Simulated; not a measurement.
MgF2 (Pa-3, No. 205, 12 atoms in the cell; start mp-1746; a measured phase of this formula has another space group), treated with r²SCAN+rVV10 (plane waves, PAW).

Settings: plane-wave cutoff 560 eV, 8×8×8 k mesh, Fermi–Dirac smearing 0.01 eV, scalar-relativistic PAW data made under PBE.

Cell (relaxed at this level):

```
MgF2
1.0
    4.91899     0.00000     0.00000
    0.00000     4.91899     0.00000
    0.00000     0.00000     4.91899
Mg F
4 8
Direct
  0.00000   0.50000   0.50000
  0.50000   0.50000   0.00000
  0.50000   0.00000   0.50000
  0.00000   0.00000   0.00000
  0.34143   0.15857   0.84143
  0.65857   0.84143   0.15857
  0.15857   0.84143   0.34143
  0.84143   0.15857   0.65857
  0.84143   0.34143   0.15857
  0.15857   0.65857   0.84143
  0.65857   0.65857   0.65857
  0.34143   0.34143   0.34143
```

Q: Estimate the band gap that the calculation returns.

A: 
- band gap = 8.04 eV (direct)

Computed values are for the static lattice.

Computing time: very roughly 60 core-seconds.

A start named mp-… is a Materials Project structure, which need not be a measured phase.

The program is an electronic-structure code.
